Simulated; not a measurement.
The reference is W₂C (space group P-3m1, No. 164).

```yaml
crystal:
  lattice:
    - [3.04152, 0.00000, 0.00000]
    - [-1.52076, 2.63404, 0.00000]
    - [0.00000, 0.00000, 4.64726]
  atoms:
    - { symbol: C, position: [0.00000, 0.00000, 0.00000] }
    - { symbol: W, position: [0.33333, 0.66667, 0.25452] }
    - { symbol: W, position: [0.66667, 0.33333, 0.74548] }
```

All numbers come from r2SCAN+rVV10, no spin-orbit coupling.

Base values:

- Pressure: 0.0 GPa

It is then changed as follows: an isotropic linear strain of −0.69 %; the atoms relax in the strained cell.

### Question
What happens to the energy relative to the base and pressure?

### Answer
The energy rises by 5.8 meV/atom; the pressure (mean of the normal stresses, compression positive) goes from zero to 7.4 GPa.

Stability against distortions was not tested. The final runs are not spin-polarised.
